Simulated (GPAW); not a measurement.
A self-consistent single point of FeS2 (Pnnm, 6 atoms in the cell) with GPAW.

Method of the run: PBE, GPAW PAW datasets PBE (gpaw-data 1.0.1) (plane waves; GPAW).

```
CELL_PARAMETERS angstrom
      4.50572     0.00000     0.00000
      0.00000     5.49421     0.00000
      0.00000     0.00000     3.43884
ATOMIC_POSITIONS crystal
  Fe 0.50000 0.50000 0.50000
  Fe 0.00000 0.00000 0.00000
  S  0.29959 0.87818 0.50000
  S  0.70041 0.12182 0.50000
  S  0.79959 0.62182 0.00000
  S  0.20041 0.37818 0.00000
```

Reference input (self-consistent single point, DFT PBE, plane waves, GPAW PAW datasets PBE (gpaw-data 1.0.1)): mode = pw; ecut = 800 eV; xc = PBE; kpts = 4 3 5; mesh shift (steps) = 0 0 0; occupations.name = fermi-dirac; occupations.width = 0 eV; nbands = -6; convergence.bands = -4; symmetry.symmorphic = false; symmetry.tolerance = 0.0005; maxiter = 150. This run's input differs from it in these lines:

```diff
@@ -18,3 +18,3 @@
             xc='PBE',
-            kpts={'size': (4, 3, 5), 'gamma': True},
+            kpts={'size': (4, 4, 5), 'gamma': True},
             occupations={'name': 'fermi-dirac', 'width': 0.0},
```

Output, abridged:

```
     iter     time        total  log10-change:
                         energy   eigst   dens
iter:   1 --:--:--   -39.194907   +0.64
iter:   2 --:--:--   -38.257763   -0.13  -1.01
iter:   3 --:--:--   -37.862284   -0.51  -1.08
iter:   4 --:--:--   -37.634523   -1.14  -1.20
iter:   5 --:--:--   -37.560017   -1.84  -1.43
iter:   6 --:--:--   -37.578095   -2.79  -1.95
iter:   7 --:--:--   -37.554863   -2.70  -1.88
iter:   8 --:--:--   -37.541369   -2.59  -2.18
iter:   9 --:--:--   -37.550257c  -2.85  -2.55
iter:  10 --:--:--   -37.541492c  -3.14  -2.25
iter:  11 --:--:--   -37.541373c  -3.87  -3.13
iter:  12 --:--:--   -37.541387c  -4.87  -3.51
iter:  13 --:--:--   -37.541404c  -5.26  -3.51
   [... 2 lines left out ...]
iter:  16 --:--:--   -37.541373c  -7.13  -3.70
iter:  17 --:--:--   -37.541364c  -6.13  -3.70
iter:  18 --:--:--   -37.541363c  -7.07  -3.95
iter:  19 --:--:--   -37.541366c  -6.62  -3.98
iter:  20 --:--:--   -37.541364c  -7.03  -4.09c
iter:  21 --:--:--   -37.541364c  -7.05  -4.34c
iter:  22 --:--:--   -37.541364c  -7.35  -4.54c
iter:  23 --:--:--   -37.541364c  -8.18c -4.54c
Converged after 23 iterations.

Dipole moment: (-0.000000, -0.000000, -0.000000) |e|*Ang

Energy contributions relative to reference atoms: (reference = -112669.388790)

Kinetic:        +16.023735
Potential:      -14.120159
External:        +0.000000
XC:             -40.194706
Entropy (-ST):   +0.000000
Local:           +0.749766
SIC:             +0.000000
--------------------------
Free energy:    -37.541364
Extrapolated:   -37.541364

Showing only first 2 kpts
 Kpt  Band  Eigenvalues  Occupancy
  0    18      8.23007    2.00000
  0    19      8.40844    2.00000
  0    20     10.05678    0.00000
  0    21     10.17927    0.00000

  1    18      8.68188    2.00000
  1    19      8.75089    2.00000
  1    20     10.28208    0.00000
  1    21     10.42268    0.00000

Fermi level: 9.27312

Gap: 0.838 eV
Transition (v -> c):
   [... lines left out ...]
Direct gap: 1.041 eV
   [... lines left out ...]
  0 Fe    0.00000    0.00000    0.00000
  1 Fe    0.00000    0.00000    0.00000
  2 S    -0.31476   -0.13055    0.00000
  3 S     0.31476    0.13055    0.00000
  4 S    -0.31476    0.13055    0.00000
  5 S     0.31476   -0.13055    0.00000

Stress tensor:
     0.030983    -0.000000     0.000000
    -0.000000     0.033427     0.000000
     0.000000     0.000000     0.035659
Stress (GPa, Voigt): [ 4.964   5.3555  5.7132  0.      0.     -0.    ]
```

The run converged in 23 iterations. GPAW prints stress with tension positive. Against the reference run the free energy is nearly the same (within 1 meV/atom), the pressure hardly changes (-5.33 to -5.34 GPa), the largest force moves little (0.338 to 0.341 eV/Å) and the gap on the mesh goes from 0.915 to 0.838 eV.

The starting cell comes from a database of computed structures (which also holds hypothetical and non-ambient phases and stackings), without a prior relaxation at this level. Its lattice was rescaled by a random factor within 2.5 % of one. With a pressure of about -5 GPa the cell is away from its equilibrium volume at this level.

Cost on one core of a shared machine: roughly 2 min.
